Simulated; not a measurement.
A calculation on Zr2Si (I4/mcm, No. 140, 6 atoms in the cell; start mp-1278) returned lattice constant a 6.544 Å, lattice parameter c 5.254 Å, equilibrium volume per atom 18.75 Å³/atom.

Question: Which level of theory produced these numbers?
A. PBE-D3(BJ)
B. PBE
C. LDA
D. PBE-D4

Answer: A, PBE-D3(BJ)

The others give: PBE-D4 6.583 Å, 5.285 Å, 19.09 Å³/atom; LDA 6.496 Å, 5.242 Å, 18.43 Å³/atom; PBE 6.624 Å, 5.314 Å, 19.43 Å³/atom.

Unless a cell is named, each level is at its own relaxed cell (LDA 18.43, PBE 19.43, PBE-D3(BJ) 18.75, PBE-D4 19.09 Å³/atom).

Caveats: the relaxation could not lower the start's symmetry, so the cell can be a saddle point above a distorted one (PBE-D4, LDA, PBE, PBE-D3(BJ)). The program's density-functional and Hartree–Fock values are scalar-relativistic unless marked +SOC, with PAW data made under PBE.

A start named mp-… is a Materials Project structure, which need not be a measured phase.
